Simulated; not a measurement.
For AuBr (I4₁/amd, No. 141, 8 atoms in the primitive cell; a and c are those of the conventional body-centred cell; start mp-570140), LDA (plane waves, PAW) gives:

| Quantity | Result |
|---|---|
| equilibrium lattice constant a | 6.832 Å |
| c axis length | 8.836 Å |

### Question
What does PBEsol (PAW) give for the same quantities?

### Answer

- lattice constant a: 7.061 Å (rises by 3.4 %)
- lattice parameter c: 8.964 Å (increases by 1.4 %)

Changes are worked out from the printed values.

Unless a cell is named, each level is at its own relaxed cell (LDA 25.78, PBEsol 27.93 Å³/atom).

Levels without +SOC leave out spin–orbit coupling, which shifts energies and cells of such heavy elements.

Caveats: the relaxation could not lower the start's symmetry, so the cell can be a saddle point above a distorted one (LDA, PBEsol). The program's density-functional and Hartree–Fock values are scalar-relativistic unless marked +SOC, with PAW data made under PBE.

A start named mp-… is a Materials Project structure, which need not be a measured phase.
